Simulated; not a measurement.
## Competing hops of interstitial F in wurtzite BeO, charge state -1

Defect: interstitial F in wurtzite BeO, charge state -1. These are PBE, PAW (plane waves to 420 eV) values and carry that method's errors.

Settings: 72 host sites, the relaxed PBE lattice, the Γ point alone, smearing 0.01 eV, spin-restricted, no image-charge correction. Energies are static. The charge state is imposed; whether it is stable for some Fermi level was not computed. Sites that were not tried may lie lower.

Barriers: single points on a 2×2×2 k-point mesh shifted by half a step along c at the bands' geometries.

```tsv
Route	Start site over the lowest site run (eV)	Hop (Å)	Forward barrier (eV)	Backward barrier (eV)	Neighbours at the start	Neighbours at the saddle	Saddle order	Forward, on the band's own sampling (eV)
several atoms move together, F the farthest	0.00	1.82	0.36	0.36	Be at 1.53, 2 Be at 1.91, 2 Be at 2.13; O at 2.09, 2 O at 2.12 Å	Be at 1.47, Be at 1.62; O at 1.99, O at 2.08 Å	not checked, on a symmetry element	0.35
```

Paths come from climbing-image nudged elastic band runs.  A band can be held on a symmetry element, so unchecked saddle points there may be too high. A further band (several atoms move together, F the farthest, 2.28 Å) gave 0.20 eV forward on its own sampling, 0.35 eV above the lowest site run, but 0.35 eV forward on the denser mesh. The program raised a doubt about an end point of the band, so it is not taken as a result. A further band (one F atom jumps by itself, 2.71 Å) gave 0.20 eV forward on its own sampling, 0.35 eV above the lowest site run, but 0.35 eV forward on the denser mesh. It met the same doubt about an end point, so it is not taken as a result.
